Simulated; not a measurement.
Levels about the gap of amorphous Mg$_{15}$Al$_{30}$O$_{60}$ (105 atoms in a cell of 1205 Å³, 2.94 g/cm³; zone centre alone, so wide bands show as single levels with stretches between that a denser mesh fills), at the geometry that PBE relaxed, where it gives -1.9 GPa on a denser mesh. The participation number counts the atoms over which a state spreads; weights are charges in smoothed Voronoi cells. The levels come from a single point, so bond lengths are those of that geometry. Method of the levels: PBE, scalar-relativistic without spin-orbit coupling. Sampling: the zone centre alone; Fermi-Dirac width 0.02 eV; no spin polarisation. At PBE the levels at the filled edge of the gap are localised (band-tail or defect states), and the nearest spread-out levels lie 3.8 eV apart at the zone centre.

The cell was made by melting and quenching with the CHGNet potential and then relaxed with DFT. O atoms were pushed apart under 1.9 Å during the dynamics, to hinder bonds among them. The hot cell started wider than the set density and was brought back towards it in steps. It is the lowest in DFT energy of 4 quenches. It is a model cell: composition and starting density were chosen by hand, and all elements were melted together. No dispersion term was used. A short ab initio anneal came between quench and relaxation. Its density started from a set value of 2.94 and ended at 2.94 g/cm³. The quench (nominally 160 K/ps over its main leg) was far faster than any real one, so the model tends to hold more defects than a real film. Values belong to this one cell and scatter from quench to quench. The volume was held where the preparation left it and the shape relaxed, at a PBE pressure of -1.9 GPa (tension). Stress components on the final sampling reach 1.9 GPa.

| E - E(highest filled), eV | filling | participation number | largest on | weight O | weight Mg | weight Al |
|---|---|---|---|---|---|---|
| -0.47 | filled | 17.0 | O, 4 neighbours | 0.94 | 0.02 | 0.03 |
| -0.46 | filled | 8.8 | O, 3 neighbours | 0.94 | 0.03 | 0.03 |
| -0.41 | filled | 15.4 | O, 4 neighbours | 0.94 | 0.02 | 0.04 |
| -0.39 | filled | 13.3 | O, 3 neighbours | 0.94 | 0.02 | 0.03 |
| -0.34 | filled | 14.6 | O, 3 neighbours | 0.95 | 0.02 | 0.03 |
| -0.06 | filled | 4.4 | O, 3 neighbours | 0.95 | 0.02 | 0.03 |
| 0.00 | filled | 4.7 | O, 3 neighbours | 0.95 | 0.01 | 0.03 |
| 3.16 | empty | 86.8 | Mg, 5 neighbours | 0.56 | 0.21 | 0.23 |
| 5.01 | empty | 23.5 | Mg, 5 neighbours | 0.59 | 0.27 | 0.15 |
| 5.07 | empty | 49.9 | O, 3 neighbours | 0.60 | 0.25 | 0.15 |
| 5.17 | empty | 39.5 | Mg, 5 neighbours | 0.62 | 0.22 | 0.16 |
| 5.38 | empty | 64.2 | Mg, 5 neighbours | 0.59 | 0.19 | 0.22 |
| 5.54 | empty | 53.1 | Mg, 4 neighbours | 0.63 | 0.16 | 0.21 |
| 5.57 | empty | 62.6 | Al, 5 neighbours | 0.62 | 0.14 | 0.24 |

Most localised among these is the filled level at -0.06 eV, on a O atom, which has 3 neighbours (Al 1.81 Å, Mg 1.93 Å, Al 1.97 Å).
